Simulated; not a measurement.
The reference is BAs in the zinc blende structure (space group F-43m, No. 216; a = 4.768 Å). Axes: x, y, z lie along the cube axes.

Computed with plane-wave PAW DFT at the PBEsol level (unnamed code 420 eV), spin-orbit coupling left out.

Before the change:

```
Property                                     Value
-----------------------------  -------------------
Band gap                                   1.08 eV
Valence-band top at Γ          0.00, 0.00, 0.00 eV
Shortest interatomic distance           3.901 bohr
```

One thing is altered: biaxial strain −0.42 %, plane normal [111], relaxed out of plane (Cartesian); in-plane vectors clamped, the third vector and the atoms free.

Question: Predict the new out-of-plane strain, band gap, valence-band top at Γ, in-plane stress and shortest interatomic distance.

Answer: The out-of-plane strain is +0.10 %; the band gap drops by 0.02 eV, from 1.08 eV to 1.06 eV; the valence-band top at Γ (three highest levels, from the VBM) changes from 0.00, 0.00, 0.00 eV to 0.00, 0.00, -0.05 eV; the mean in-plane stress (compression positive) comes out as +1.6 GPa; the shortest interatomic distance shrinks by 0.012 bohr, from 3.901 bohr to 3.889 bohr.

Gaps are Kohn–Sham eigenvalue differences; semilocal functionals usually give less than the measured gap. No phonon test of stability was made.
